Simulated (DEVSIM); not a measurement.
Structure: Cr/ZrO2/SiO2/p-Si capacitor, at 300 K.

| layer (left to right) | material | thickness (nm) | Na (cm⁻³) |
|---|---|---|---|
| 1 | ZrO2 | 8.70 | - |
| 2 | SiO2 | 0.530 | - |
| 3 | Si | 1400 | 1.6e17 |

Metal gate on the left, work function 4.5 eV. Fixed charge at the semiconductor interface 2.9e10 cm⁻² (in units of +e); no interface traps.

This is a model device: material constants are rounded textbook-type values typed into the input, and sizes, dopings and lifetimes were drawn at random. Values at 300 K; Nc and Nv go as T^1.5, mobilities as T to minus their exponent, the gap by Varshni's rule with the affinity fixed.

| parameter | ZrO2 | SiO2 | Si |
|---|---|---|---|
| gap (eV) | 5.7 | 9 | 1.124 |
| affinity (eV) | 2.6 | 0.9 | 4.05 |
| permittivity | 25 | 3.9 | 11.7 |
| Nc (cm⁻³) | - | - | 2.86e19 |
| Nv (cm⁻³) | - | - | 3.1e19 |
| Varshni α (eV/K) | - | - | 0.000473 |
| Varshni β (K) | - | - | 636 |

Model (solved in DEVSIM): 1D Poisson equation in equilibrium, Boltzmann statistics, complete ionisation; no quantum confinement or tunnelling. Metal contacts follow the ideal Schottky-Mott rule: no Fermi-level pinning, no interface dipoles.

The temperature was swept, all else fixed.

| temperature (K) | flat-band voltage (V) | threshold voltage (band bending 2φF) (V) | minimum of the low-frequency capacitance (μF/cm²) |
|---|---|---|---|
| 250 | -0.58 | 0.46 | 0.124 |
| 300 | -0.54 | 0.43 | 0.129 |
| 350 | -0.50 | 0.40 | 0.138 |
| 400 | -0.45 | 0.36 | 0.148 |
| 450 | -0.41 | ? | ? |
| 500 | -0.36 | 0.28 | 0.181 |

What belongs in the gaps?


- 450, threshold voltage (band bending 2φF) (V): 0.32
- 450, minimum of the low-frequency capacitance (μF/cm²): 0.160
